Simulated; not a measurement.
Consider CuI in the zinc blende structure (space group F-43m, No. 216; a = 6.0209 Å). Axes: x, y, z lie along the cube axes.

Perturbation: strain tensor (xx, yy, zz, yz, xz, xy) = (−0.91, +1.49, −1.68, +0.11, +0.74, +0.13) %, atoms relaxed at fixed cell.

Levels (PAW, earlier PAW set): r2SCAN (500 eV, no spin-orbit coupling); HSE06+SOC (420 eV, noncollinear with spin-orbit coupling).

The geometry is relaxed with r2SCAN.

| Quantity | Result |
|---|---|
| r2SCAN valence-band top at Γ | 0.00, -0.02, -0.06 eV |
| r2SCAN band gap | 1.67 eV |

With HSE06+SOC at the same geometry, the valence-band top at Γ (three highest Kramers pairs, from the VBM) changes from 0.00, -0.02, -0.06 eV to 0.00, -0.05, -0.68 eV; the band gap rises by 0.76 eV (1.67 eV → 2.43 eV).

Single points use the geometry relaxed with r2SCAN. Differences between runs with and without spin-orbit coupling are approximate. Spin-orbit coupling, missing from the scalar runs, can matter with I. No phonon test of stability was made. The runs without spin-orbit coupling are not spin-polarised.
